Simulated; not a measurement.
A computed series for MoSe2: element substitutions

The parent structure is MoSe$_{2}$ in the 2H-MoS2 type structure (space group P6_3/mmc, No. 194; a = 3.2771 Å, c = 12.7318 Å; layered, stacked along the Cartesian z axis).

Each row replaces one element on all its sites; cell and atoms are relaxed.

Calculations: PBE-D3(BJ), no SOC.

```json
[
 {"case": "base", "volume per atom": "19.74 Å³", "c/a ratio": "3.885", "band gap": "0.74 eV"},
 {"case": "Se → Te", "volume per atom": "24.17 Å³", "c/a ratio": "3.917", "band gap": "0.60 eV"},
 {"case": "Mo → W", "volume per atom": "19.84 Å³", "c/a ratio": "3.899", "band gap": "0.87 eV"},
 {"case": "Mo → Re", "volume per atom": "18.91 Å³", "c/a ratio": "3.998", "band gap": "zero"}
]
```

Spin-orbit coupling, missing from the scalar runs, can matter with Te and W. Stability against distortions was not tested. As relaxed here, ReSe2 is a hypothetical phase, not in the database extracts checked. The final runs are not spin-polarised. ReSe2 has a high density of states at the Fermi level and may be magnetic at this level. The program warned that a D3 coordination switch lies within reach, so dispersion energies are less smooth here.
